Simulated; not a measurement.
Take BN (space group P6_3/mmc, No. 194; a = 2.506 Å, c = 6.615 Å; layered, stacked along the Cartesian z axis) as the base. Axes: x lies along a and z along c of the hexagonal cell.

Calculations: plane-wave PAW DFT at the PBE-D3(BJ) level (unnamed code 420 eV), no SOC.

Before the change:

```
Property               Value
-------------------  -------
Smallest direct gap  4.64 eV
```

One thing is altered: uniaxial strain ε_xx = −0.60 %, all other strain components held at zero; the atoms relax in the strained cell.

Task: What happens to the stress, energy relative to the base and smallest direct gap?

Result: The stress (xx, yy, zz, yz, xz, xy; compression positive) comes out as (5.36, 1.22, -0.02, 0.00, 0.00, 0.00) GPa; the energy rises by 0.9 meV/atom; the smallest direct gap increases by 0.02 eV to 4.66 eV.

No phonon test of stability was made.
